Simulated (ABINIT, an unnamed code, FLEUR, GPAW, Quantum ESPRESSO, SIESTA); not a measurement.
Code comparison for Mg₂ZnP₂ (P3m1, 5 atoms in the cell)

Self-consistent single point.

```
Mg2ZnP2
1.0
    4.10720     0.00000     0.00000
   -2.05360     3.55694     0.00000
    0.00000     0.00000     6.69570
Mg Zn P
2 1 2
Direct
  0.66667   0.33333   0.63415
  0.33333   0.66667   0.99427
  0.00000   0.00000   0.36142
  0.00000   0.00000   0.76671
  0.66667   0.33333   0.24345
```

All programs got the same cell, k-point mesh and kind of occupations (some realise fixed ones as a very narrow smearing) (in the unnamed code's words: kpoints.mp_grid.grid = 6 6 4; scf.occupations.method = fixed); potentials, basis and cutoffs are each program's usual ones.

| code | model | pressure (GPa) | largest force (eV/Å) | gap on the mesh (eV) | k-points | cutoff |
|---|---|---|---|---|---|---|
| GPAW | PBEsol, GPAW PAW datasets PBEsol (made by gpaw-setup) | -4.99 | 0.143 | 0.981 | 24 | 800 eV |
| ABINIT | PBEsol, PAW (JTH v2.0 PBE PAW, files made for PBE) | -5.04 | 0.148 | 0.978 | 24 | 30 Ha |
| SIESTA | GGA PBEsol, numerical atomic orbitals DZP, PseudoDojo PBEsol standard norm-conserving potentials (rewritten from UPF to PSML) | -5.28 | 0.129 | 1.075 | 89 | grid 400 Ry |
| unnamed code | PBEsol, PAW files made with PBE | -5.05 | 0.149 | 0.975 | 24 | default |
| Quantum ESPRESSO | PBEsol, SSSP 1.1.2 efficiency (PBE) pseudopotentials | -5.02 | 0.121 | 0.955 | 24 | 50 Ry |
| FLEUR | PBEsol, all-electron FLAPW (FLEUR), scalar-relativistic valence | – | 0.136 | 0.978 | 24 | Kmax 4.7 1/bohr |

Size of the force on each atom (eV/Å): Sizes of forces hide their directions.

```
code                Mg1    Mg2    Zn3     P4     P5
----------------  -----  -----  -----  -----  -----
GPAW              0.021  0.039  0.030  0.052  0.143
ABINIT            0.020  0.041  0.034  0.054  0.148
SIESTA            0.128  0.129  0.026  0.076  0.054
unnamed           0.018  0.042  0.035  0.054  0.149
Quantum ESPRESSO  0.023  0.046  0.023  0.029  0.121
FLEUR             0.017  0.042  0.027  0.050  0.136
```

A dash marks a value that a program does not give, or that is left out as unsure.

Gaps are read on the mesh. Another mesh or the band path gives a smaller gap, so these values are not converged in the mesh.

The spread over the programs that give each value: pressure within 0.29 GPa; largest force within 0.028 eV/Å; gap on the mesh within 0.120 eV.

The starting cell comes from a database of computed structures (which also holds hypothetical and non-ambient phases and stackings), without a prior relaxation at this level. Its lattice was rescaled by a random factor within 2.5 % of one. On the unnamed code's run: In the base run, with a pressure of about -5 GPa the cell is away from its equilibrium volume at this level.

Question: Why do the programs differ, and what cannot be compared?

Answer: Differences of this kind can come from the potentials, where these differ, and from what each basis and cutoff leave unconverged. The valence holds different numbers of electrons (GPAW 42, ABINIT 42, SIESTA 50, the unnamed code 42, Quantum ESPRESSO 34, FLEUR 42). The zero of total energies and Fermi levels follows the potentials and each program's conventions, so they are not compared here. SIESTA uses small atom-centred bases, whose incompleteness enters pressures, forces and empty levels differently from a plane-wave cutoff. FLEUR treats all electrons, but the usual bases taken here (sphere radii, linearisation, local orbitals, empty states) were not tested for convergence, so the values are no reference for the others. The unnamed code's pressure is given at a fixed set of plane waves, as the other plane-wave codes print theirs. The programs reduce the same mesh by symmetry to different extents, which changes the work and not the result. In the force vectors, SIESTA (by 0.199) lies more than 0.08 eV/Å from the median of the plane-wave programs.

Left out of this page: CP2K (unsound by tests on forces, stress, charge or solver warnings).

Keys are those of the unnamed code.
